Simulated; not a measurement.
# Pulling apart fcc Pt on a (110) plane

A periodic column of 9 atoms of fcc Pt on a (110) plane, 12.6 Å high with a cross-section of 11.14 Å², is opened rigidly by δ between two planes (Pt and Pt) that lie 1.40 Å apart in the crystal; no atom relaxes. E is the energy per area over the closed crystal. It reaches 4.03 J/m² at δ = 3.5 Å and 4.058 J/m² at 7 Å, which is taken as W, the work of separation into unrelaxed faces. Rose's binding relation, made for metals, has E = W·[1 - (1 + t)·exp(-t)] with t = δ/λ, so each row gives a t, and t should be a line through zero in δ. At large t a small error in W moves t much: 1 % in W is about 0.05 at t = 3. These are PBE (plane waves to 420 eV, PAW) values and carry that method's errors. All rows share a 15×11×4 k mesh and Fermi-Dirac smearing of 0.1 eV (energies taken to zero smearing), without spin polarisation or spin-orbit coupling.

| δ (Å) | t | E (J/m²) |
|---|---|---|
| 0.30 | 0.53 | 0.399 |
| 0.45 | 0.79 | 0.757 |
| 0.60 | 1.05 | 1.144 |
| 0.80 | 1.40 | 1.656 |
| 1.00 | 1.76 | 2.130 |
| 1.70 | ? | ? |

Fit t of the 5 rows that show it with a straight line. With u = δ - 0.63, the rows have u = -0.33000, -0.18000, -0.03000, 0.17000, 0.37000. Means: u 0, t 1.106. About the means, the sum of products is 0.54060 and the sum of squares of u is 0.30800; the slope is their ratio. Least squares gives t = 1.106 + 1.755·u. Residuals (row less fit): 0.003, 0.000, -0.003, -0.004, 0.005; standard error 0.005 (degrees of freedom: 3). The slope gives λ = 0.57 Å, and the line's value at δ = 0 is 0.00, where the relation has zero. The relation's largest opening stress is W/(e·λ) = 4.058/(2.718 × 0.57) × 10 = 26 GPa; the steepest step between computed openings has 26 GPa.

Q: What does the fit predict for t at δ = 1.70, and how far is the calculated value from it?

A: u = 1.07000, so t = 1.106 + 1.755 × 1.07000 = 2.984. The calculation gives 3.10, 0.116 above the prediction (4.5 % of the range of t in the table). The row lies outside the fitted rows, so this is an extrapolation.

 Openings of 0.15, 1.3, 2.2 and 2.8 Å were run too and aren't shown. Only series are tabulated where E rises all the way to W of 0.6 J/m² or more and the shown t lie near a line through zero, so the table doesn't show how often the relation holds.

In energy, the predicted t means E = 4.058 × [1 - (1 + 2.98)·exp(-2.98)] = 3.24 J/m², against 3.31 J/m² from the run.

Each row is one calculation, so residuals can be the form's limits or numerical noise.
